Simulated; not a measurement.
For L1₂ (Cu3Au-type) Pt3Co, RPBE (PAW) gives:

lattice parameter a: 3.912 Å
bulk modulus: 208 GPa
cohesive energy: 4.80 eV/atom
enthalpy of formation: -0.072 eV/atom

### Question
What does r²SCAN-D4 (plane waves, PAW) give for the same quantities?

### Answer

- lattice constant a: 3.860 Å (decreases by 1.3 %)
- bulk modulus: 249 GPa (rises by 20 %)
- cohesive energy: 5.80 eV/atom (grows by 1.00 eV/atom)
- formation enthalpy: -0.137 eV/atom (moves by -0.065 eV/atom)

Changes are worked out from the printed values.

Unless a cell is named, each level is at its own relaxed cell (RPBE 14.97, r²SCAN-D4 14.38 Å³/atom).

Levels without +SOC leave out spin–orbit coupling, which shifts energies and cells of such heavy elements.

Spin-polarised runs: RPBE (parallel moments), r²SCAN-D4 (parallel moments).

The program's density-functional and Hartree–Fock values are scalar-relativistic unless marked +SOC, with PAW data made under PBE.
